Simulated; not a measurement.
The parent structure is ZnCu in the CsCl type structure (space group Pm-3m, No. 221; a = 2.964 Å). Axes: x, y, z lie along the cube axes.

(Cell as relaxed with PBE.)

Levels (PAW): PBE (420 eV, no spin-orbit coupling); r2SCAN (500 eV, no SOC).

Each level relaxes its own structure.

```json
[
 {"base": "volume per atom", "PBE": "13.02 Å³", "r2SCAN": "12.43 Å³"},
 {"base": "lattice parameter a", "PBE": "2.964 Å", "r2SCAN": "2.919 Å"},
 {"base": "band gap", "PBE": "zero", "r2SCAN": "zero"}
]
```

It is then changed as follows: a free-standing slab of 3 layers (6 atoms, 2 a layer) is cut normal to [110], with 15 Å of vacuum and the in-plane cell held at bulk.

```tsv
quantity	PBE	r2SCAN
excess energy per area of both faces (slab less bulk energy over the cell's area: twice a surface energy) (uncertain by up to 0.08 J/m²)	2.2 J/m²	___
shortest interatomic distance	2.526 Å	___
```

Task: What does r2SCAN give?

Result: 
- excess energy per area of both faces (slab less bulk energy over the cell's area: twice a surface energy) (uncertain by up to 0.08 J/m²), r2SCAN: 2.7 J/m²
- shortest interatomic distance, r2SCAN: 2.477 Å

PBE's excess energy per area of both faces lies 0.5 J/m² below r2SCAN's; PBE's shortest interatomic distance lies 0.049 Å above r2SCAN's (2.0 %). Neither level is exact; r2SCAN is the comparison here, not a measurement.

Slab and bulk use different k-meshes, which limits the precision of the excess energy. No phonon test of stability was made. All final runs are without spin polarisation.
